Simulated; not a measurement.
Adsorption energy and surface dipole of H on the 1x1 (111) surface of fcc Pd, one in a 1x1 cell, started at the site 'hollow Pd-Pd-Pd over Pd at depth 2.3 Å', worked from the runs' numbers; total energies count from the potentials' own zero.

Level of theory: PBE (plane waves to 420 eV, PAW).

Slab: 4 Pd atoms and the adsorbed H, 6.8 Å thick at the start under the adsorbate (thin: gaps and levels are the slab's own); k 12x12x1, smearing 0.1 eV, dipole-corrected; 2 atoms held, the rest relaxed; held to the start's symmetry, so lower structures may exist; no spin, no spin-orbit, no U, no dispersion correction. At the end it is bonded to 3 Pd. In PBE this state lies 0.06 eV over the lowest of the starts that converged ('hollow Pd-Pd-Pd over Pd at depth 4.5 Å').

```json
[
 {"quantity": "slab with the adsorbate", "value": "-27906.632 eV"},
 {"quantity": "clean slab, same cell and mesh", "value": "-27890.272 eV"},
 {"quantity": "reference, ½ H2(g)", "value": "-15.872 eV"},
 {"quantity": "area of the cell", "value": "6.73 Å²"},
 {"quantity": "change of the step from the bottom to the top vacuum level", "value": "0.153 eV"}
]
```

What is the adsorption energy against this reference?

E(slab + adsorbate) − E(slab) − E(reference) = -0.49 eV, so in this state the adsorbate is more stable than in the reference, at a coverage of 14.85 a nm².
